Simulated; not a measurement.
## (BeTe)11/(MgS)7 zinc blende (111) superlattice on BeTe (MgS held in this type, which need not be the stable form)

A (111) superlattice of 11 double layers of BeTe and 7 of MgS (both in the zinc blende type), in-plane lattice that of BeTe; the cell holds Be11Te11Mg7S7 (MgS held in this type, which need not be the stable form). Offsets are the edge of MgS less that of BeTe. The two interfaces differ (Te–Mg and S–Be bonds), so the layers can carry built-in electric fields: the superlattice's gap then depends on the layer thicknesses as well as on the offset, and the one offset given stands for both interfaces.

Methods: PBE (plane waves to 420 eV, PAW); HSE06 (plane waves to 420 eV, PAW). Geometries and values that name no level are of the first. Spin–orbit coupling is left out; with elements this heavy it can move edges by tenths of an eV. Its k-point mesh 9×9×1, Fermi–Dirac width 0.01 eV. HSE06 ran on meshes of its own (6×6×2); its edges and gaps are taken over the mesh and over extra points off it, mostly where PBE has its edges.

* **period**: 59.31 Å
* **in-plane lattice vector**: 4.005 Å
* **strain of bulk MgS held on this lattice, in plane and along the normal**: -0.60 %, then +0.43 %
* **PBE gap of the superlattice over the mesh and listed points off it**: 0.93 eV
* **valence offset, MgS less BeTe (PBE)**: -1.96 eV
* **valence offset, MgS less BeTe (HSE06 edges on the PBE line-up)**: -2.24 eV

```
CELL_PARAMETERS angstrom
      4.00496     0.00000     0.00000
     -2.00248     3.46840     0.00000
      0.00000     0.00000    59.31114
ATOMIC_POSITIONS crystal
  Be 0.00000 0.00000 0.99875
  Te 0.00000 0.00000 0.03992
  Be 0.33333 0.66667 0.05363
  Te 0.33333 0.66667 0.09493
  Be 0.66667 0.33333 0.10873
  Te 0.66667 0.33333 0.15004
  Be 0.00000 0.00000 0.16385
  Te 0.00000 0.00000 0.20515
  Be 0.33333 0.66667 0.21896
  Te 0.33333 0.66667 0.26027
  Be 0.66667 0.33333 0.27408
  Te 0.66667 0.33333 0.31539
  Be 0.00000 0.00000 0.32920
  Te 0.00000 0.00000 0.37050
  Be 0.33333 0.66667 0.38432
  Te 0.33333 0.66667 0.42561
  Be 0.66667 0.33333 0.43943
  Te 0.66667 0.33333 0.48073
  Be 0.00000 0.00000 0.49455
  Te 0.00000 0.00000 0.53587
  Be 0.33333 0.66667 0.54948
  Te 0.33333 0.66667 0.59064
  Mg 0.66667 0.33333 0.61332
  S  0.66667 0.33333 0.65478
  Mg 0.00000 0.00000 0.66891
  S  0.00000 0.00000 0.71043
  Mg 0.33333 0.66667 0.72463
  S  0.33333 0.66667 0.76615
  Mg 0.66667 0.33333 0.78035
  S  0.66667 0.33333 0.82187
  Mg 0.00000 0.00000 0.83607
  S  0.00000 0.00000 0.87759
  Mg 0.33333 0.66667 0.89180
  S  0.33333 0.66667 0.93333
  Mg 0.66667 0.33333 0.94750
  S  0.66667 0.33333 0.98926
```
